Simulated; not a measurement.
Model: Cu(111), 3x3 cell, 3 layers, lowest layer fixed; cell 7.6 x 7.6 Å at 60°; about 4 Å thick over the host's atoms, 9 atoms held. Method: PBE-D3(BJ) (plane waves to 420 eV, PAW). Sampling: 4x4x1 k points. The slab states were run without spin polarisation. No Hubbard U. Slab thickness, cell and mesh are as stated and are not converged limits. Each barrier is the saddle point's height over the relaxed start (climbing-image NEB, finished by a saddle search where needed); no vibrational corrections are included. A partial Hessian shows a single imaginary mode at the top, within the atoms moved. The ends were relaxed from one prepared geometry each.

Structure at the top of the path for: the adsorbed fragment of CF2 loses a further F (ending with Cu(6)-C(a0), Cu(9)-F(a2), Cu(12)-F(a2), Cu(18)-F(a2), Cu(24)-F(a1); atoms are counted from 0 in the order listed, and a0, a1 and a2 are the adsorbate's C, F and F), starting from the product of an earlier step (CF2 dissociates at its C-F bond, F on Cu and C on Cu (to a Cu site 2.5 Å from the first)).

```
CELL_PARAMETERS angstrom
      7.55954     0.00000     0.00000
      3.77977     6.54675     0.00000
      0.00000     0.00000    20.50000
ATOMIC_POSITIONS crystal
  Cu 0.98100 0.01791 0.24874
  Cu 0.22349 0.21921 0.15188
  Cu 0.11111 0.11111 0.04878
  Cu 0.99313 0.33427 0.25146
  Cu 0.22100 0.55389 0.15036
  Cu 0.11111 0.44444 0.04878
  Cu 0.00083 0.68391 0.26070
  Cu 0.22210 0.88831 0.14961
  Cu 0.11111 0.77778 0.04878
  Cu 0.33259 0.99164 0.25439
  Cu 0.55354 0.22348 0.14992
  Cu 0.44444 0.11111 0.04878
  Cu 0.34145 0.32397 0.25223
  Cu 0.55805 0.55530 0.14745
  Cu 0.44444 0.44444 0.04878
  Cu 0.35407 0.64660 0.24728
  Cu 0.55274 0.88931 0.14999
  Cu 0.44444 0.77778 0.04878
  Cu 0.66228 0.99956 0.24872
  Cu 0.89027 0.22453 0.14867
  Cu 0.77778 0.11111 0.04878
  Cu 0.66669 0.33321 0.24814
  Cu 0.89340 0.55610 0.15135
  Cu 0.77778 0.44444 0.04878
  Cu 0.67168 0.66525 0.24852
  Cu 0.88943 0.88622 0.14980
  Cu 0.77778 0.77778 0.04878
  C  0.15184 0.81404 0.30325
  F  0.11392 0.42550 0.32257
  F  0.32533 0.93405 0.34548
```

The forward barrier is 1.95 eV. The backward barrier comes out as 1.18 eV and the steps of the saddle search is 10. The barrier without the D3 term at these geometries is 2.04 eV. The cost of the saddle search alone, without the NEB before it, is around 5 core-hours (rough).
